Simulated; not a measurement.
Worked example: self-consistent single point of PbO (Pmm2, 4 atoms in the cell) in the unnamed code.

Computed with PBE (plane waves, PAW; the unnamed code).

The change in words: 1 x 1 x 1 supercell, one O atom moved by 0.02 angstrom along z. Reference geometry:
```xyz
4
Lattice="3.9919 0.0000 0.0000 0.0000 3.9919 0.0000 0.0000 0.0000 5.0351" Properties=species:S:1:pos:R:3 pbc="T T T"
Pb     1.9960     0.0000     3.8518
Pb     0.0000     1.9960     1.1832
O      1.9960     1.9960     0.0000
O      0.0000     0.0000     0.0000
```

Reference input (self-consistent single point, DFT, PBE, plane waves, default PAW files): basis.ecutwfc = 420 eV; kpoints.mp_grid.grid = 6 6 5; hamiltonian.xc = pbe; hamiltonian.pseudopotentials = {kind: paw} (the program's default PAW files); scf.occupations.method = fermi_dirac; scf.occupations.width = 0.02 eV. This run's input differs from it in these lines:

```diff
@@ -8,3 +8,3 @@
     - { symbol: Pb, position: [0.00000000, 0.50000000, 0.23500000] }
-    - { symbol: O, position: [0.50000000, 0.50000000, 0.00000000] }
+    - { symbol: O, position: [0.50000000, 0.50000000, 0.00397200] }
     - { symbol: O, position: [0.00000000, 0.00000000, 0.00000000] }
```

Output (repeated stretches shortened):

```
SCF iter   1: F=—  HF=-24947.068755 eV  |F-HF|=—  |Δ(HF+E_count)|=         —  Δρ=1.60e-3  dr2=1.66e-3  ethr=1.77e-3  ⟨swp⟩=6.3  Hψ=5293  notcnv=0
all-band conjugate gradients solve this SCF's bands
preconditioner: auto → Resta (q_TF=auto, 2.429 Å⁻¹)
SCF iter   2: F=—  HF=-24947.070060 eV  |F-HF|=—  |Δ(HF+E_count)|=   1.31e-3  Δρ=7.63e-4  dr2=2.58e-4  ethr=4.15e-6  ⟨swp⟩=2.4  Hψ=2715  notcnv=0
SCF iter   3: F=—  HF=-24947.070221 eV  |F-HF|=—  |Δ(HF+E_count)|=   1.61e-4  Δρ=2.60e-4  dr2=3.77e-5  ethr=6.46e-7  ⟨swp⟩=2.0  Hψ=1880  notcnv=0
SCF iter   4: F=—  HF=-24947.070211 eV  |F-HF|=—  |Δ(HF+E_count)|=   1.05e-5  Δρ=1.13e-4  dr2=8.12e-6  ethr=9.41e-8  ⟨swp⟩=2.0  Hψ=1583  notcnv=0
SCF iter   5: F=—  HF=-24947.070213 eV  |F-HF|=—  |Δ(HF+E_count)|=   1.77e-6  Δρ=2.39e-5  dr2=5.20e-7  ethr=2.03e-8  ⟨swp⟩=2.0  Hψ=1483  notcnv=0
SCF iter   6: F=-24947.070213 eV  HF=-24947.070213 eV  |F-HF|=4.38e-8  |Δ(HF+E_count)|=   5.25e-7  Δρ=7.91e-6  dr2=6.55e-8  ethr=2.50e-10  ⟨swp⟩=7.0  Hψ=5579  notcnv=0
SCF 1 converged in 6 iterations: F = -24947.070213 eV  dr2 = 6.55e-8
Free energy (F): -24947.070213 eV
Internal energy: -24947.070213 eV  (E = F + TS)
E sigma→0 (E₀):  -24947.070213 eV
Fermi energy:    9.041089 eV
--- Forces (eV/Å), atoms counted from 1 ---
  atom   1  Pb     0.00000000     0.00000000    -0.22568959
  atom   2  Pb     0.00000000     0.00000000     0.39363027
  atom   3  O      0.00000000     0.00000000    -0.15304761
  atom   4  O      0.00000000     0.00000000    -0.01486942
--- Stress (GPa, compression-positive) ---
        4.391197       0.000000       0.000000
        0.000000       3.747747       0.000000
        0.000000       0.000000       3.359944
  P = ⅓ Tr σ = 3.8330 GPa (38.330 kbar)
  The stress holds the Pulay correction. Without it, at fixed plane waves, as pw.x and ABINIT print it: P = 3.5271 GPa
```

The run converged in 6 iterations. Against the reference run the free energy is nearly the same (within 1 meV/atom), the pressure stays near 3.83 GPa while the xx stress (positive for compression) goes from 4.06 to 4.39 GPa, the largest force goes from 0.308 to 0.394 eV/Å and the gap on the mesh stays at 1.272 eV.

The starting cell has typed, rounded lattice constants, without a prior relaxation at this level. Its lattice was rescaled by up to half a per cent. For this run, on top of that: 1 x 1 x 1 supercell, one O atom moved by 0.02 angstrom along z. Spin-orbit coupling is off. With a pressure of about 4 GPa the cell is away from its equilibrium volume at this level. The unnamed code's pressure includes its estimate of the finite-basis (Pulay) stress.

Keys are those of the unnamed code.
